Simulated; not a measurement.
The starting structures come from a database of crystals and need not be the phases stable at ambient conditions.

 Where the default PAW files enter, the runs use the earlier of the program's two default sets.

Input:

```xyz
16
Lattice="5.2366 0.0000 0.0000 0.0000 7.8992 0.0000 0.0000 0.0000 5.2366" Properties=species:S:1:pos:R:3 pbc="T T T"
W      2.6183     6.1877     0.0000
W      0.0000     5.6610     2.6183
W      0.0000     1.7114     2.6183
W      2.6183     2.2381     0.0000
O      3.6811     1.9748     1.5555
O      1.0628     1.9748     1.0628
O      1.5555     1.9748     3.6811
O      4.1738     1.9748     4.1738
O      4.1738     5.9244     1.0628
O      1.5555     5.9244     1.5555
O      1.0628     5.9244     4.1738
O      3.6811     5.9244     3.6811
O      2.6183     0.0459     0.0000
O      0.0000     3.9037     2.6183
O      0.0000     7.8533     2.6183
O      2.6183     3.9955     0.0000
```

Space group of this cell: P4/ncc. The cell is taken as given; by PBEsol its mean pressure is -1.7 GPa.

Calculation: PBEsol (plane waves, PAW).

The current runs along the normal of the first two printed vectors; no spin-orbit coupling. Scaled by the factor s: both lengths across the current (ions clamped). Meshes 6×4×6 and 6×4 across the current in all rows.

```json
[
 {"s": "0.98", "mean pressure (GPa)": "8.8", "band gap (eV)": "?"},
 {"s": "1.00", "mean pressure (GPa)": "-1.7", "band gap (eV)": "1.10"},
 {"s": "1.02", "mean pressure (GPa)": "-10.2", "band gap (eV)": "1.02"}
]
```

**Question.** Take the slope of the band gap against ln s from the two given rows, extrapolate to s = 0.98, and say what the run there gives.

**Answer.** Slope = (1.02 − 1.10) / ln 1.02 = -4.04 eV. The line gives 1.10 + (-4.04) × ln 0.98 = 1.18 eV. The run gives 1.20 eV, slightly over the line; the excess is comparable to the rounding of the printed gaps.
